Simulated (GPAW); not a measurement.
GPAW run on the (001) slab of PbTiO3 (cut from a parent of space group no. 99; 10 atoms in the cell): self-consistent single point.

Method: PBE, GPAW PAW datasets PBE (gpaw-data 1.0.1) (plane waves; GPAW).

The change in words: lattice scaled in the plane by 0.98. Reference geometry:
```
CELL_PARAMETERS angstrom
      3.95889     0.00000     0.00000
      0.00000     3.95889     0.00000
      0.00000     0.00000    20.68980
ATOMIC_POSITIONS crystal
  Ti 0.50000 0.50000 0.44624
  Ti 0.50000 0.50000 0.64683
  Pb 0.00000 0.00000 0.33833
  Pb 0.00000 0.00000 0.53891
  O  0.50000 0.50000 0.36080
  O  0.00000 0.50000 0.46109
  O  0.50000 0.00000 0.46109
  O  0.50000 0.50000 0.56138
  O  0.00000 0.50000 0.66167
  O  0.50000 0.00000 0.66167
```

Reference input (self-consistent single point, DFT PBE, plane waves, GPAW PAW datasets PBE (gpaw-data 1.0.1)): mode = pw; ecut = 950 eV; xc = PBE; kpts = 5 5 1; mesh shift (steps) = 0 0 0; occupations.name = methfessel-paxton; occupations.width = 0.05 eV; occupations.order = 0; nbands = -18; symmetry.symmorphic = false; symmetry.tolerance = 0.0005; maxiter = 150. This run's input differs from it in these lines:

```diff
@@ -5,4 +5,4 @@
 atoms = Atoms(['Ti', 'Ti', 'Pb', 'Pb', 'O', 'O', 'O', 'O', 'O', 'O'],
-              cell=[[3.958890, 0.000000, 0.000000],
-                    [0.000000, 3.958890, 0.000000],
+              cell=[[3.879712, 0.000000, 0.000000],
+                    [0.000000, 3.879712, 0.000000],
                     [0.000000, 0.000000, 20.689800]],
```

Output, abridged:

```
     iter     time        total  log10-change:
                         energy   eigst   dens
iter:   1 --:--:--   -88.123558
iter:   2 --:--:--   -82.544914   -0.92  -0.92
iter:   3 --:--:--   -89.273318   -0.16  -0.98
iter:   4 --:--:--   -78.546382   -1.49  -0.81
iter:   5 --:--:--   -77.266546   -2.41  -1.00
   [... 3 lines left out ...]
iter:   9 --:--:--   -72.426732   -1.63  -1.29
iter:  10 --:--:--   -72.435527   -2.18  -1.40
iter:  11 --:--:--   -72.592951   -2.75  -1.41
iter:  12 --:--:--   -72.554331   -1.87  -1.40
iter:  13 --:--:--   -72.561680c  -2.11  -1.53
iter:  14 --:--:--   -71.919704   -2.46  -1.70
   [... lines left out ...]
iter:  20 --:--:--   -71.881215   -3.70  -2.57
iter:  21 --:--:--   -71.863247c  -4.71  -2.33
iter:  22 --:--:--   -71.854869c  -4.74  -2.39
iter:  23 --:--:--   -71.856236c  -5.27  -2.56
iter:  24 --:--:--   -71.853204c  -4.16  -2.55
iter:  25 --:--:--   -71.849186c  -5.00  -2.22
   [... 6 lines left out ...]
iter:  32 --:--:--   -71.848129c  -6.60  -3.92
iter:  33 --:--:--   -71.848314c  -6.88  -3.55
iter:  34 --:--:--   -71.848634c  -6.72  -3.88
iter:  35 --:--:--   -71.848433c  -7.33  -3.81
iter:  36 --:--:--   -71.848372c  -7.33  -4.25c
iter:  37 --:--:--   -71.848403c  -7.18  -4.15c
iter:  38 --:--:--   -71.848403c  -8.04c -4.43c
Converged after 38 iterations.

Dipole moment: (-0.000000, -0.000000, -0.678879) |e|*Ang

Energy contributions relative to reference atoms: (reference = -1193242.069099)

Kinetic:        +93.657515
Potential:     -104.669160
External:        +0.000000
XC:             -62.310935
Entropy (-ST):   -0.012222
Local:           +1.480289
SIC:             +0.000000
--------------------------
Free energy:    -71.854514
Extrapolated:   -71.848403

Showing only first 2 kpts
 Kpt  Band  Eigenvalues  Occupancy
  0    42      0.27037    1.99998
  0    43      0.36375    1.90016
  0    44      0.36375    1.90016
  0    45      0.73412    0.00000

  1    42     -0.14400    2.00000
  1    43      0.00823    2.00000
  1    44      0.45031    0.42212
  1    45      1.32769    0.00000

Fermi level: 0.42193

No gap
   [... lines left out ...]
  4 O     0.00000    0.00000   -2.38150
  5 O     0.00000    0.00000   -0.89890
  6 O     0.00000    0.00000   -0.89890
  7 O     0.00000    0.00000   -2.56755
  8 O     0.00000    0.00000   -0.26365
  9 O     0.00000    0.00000   -0.26365

Stress tensor:
     0.006432     0.000000    -0.000000
     0.000000     0.006432     0.000000
    -0.000000     0.000000    -0.020311
Stress (GPa, Voigt): [ 1.0305  1.0305 -3.2542  0.     -0.      0.    ]
```

The run converged in 38 iterations. GPAW prints stress with tension positive. Against the reference run the free energy falls by 19.7 meV/atom and the largest force goes from 2.356 to 2.568 eV/Å.

At such cutoffs GPAW's stress carries a finite-basis (Pulay) error, which enters relaxed cells too; its log prints stress with tension positive.

The starting cell has typed, rounded lattice constants, without a prior relaxation at this level. The slab is cut from that crystal, and its faces are unrelaxed. Its lattice was rescaled in the plane by a random factor within 2.5 % of one. For this run, on top of that: lattice scaled in the plane by 0.98. Spin polarisation is off, so a magnetic state, if there is one, cannot be reached. The two faces of this cut differ, and no dipole correction was used. Forces in this geometry exceed 1 eV/Å.

Cost on one core of a shared machine: roughly 8 min.
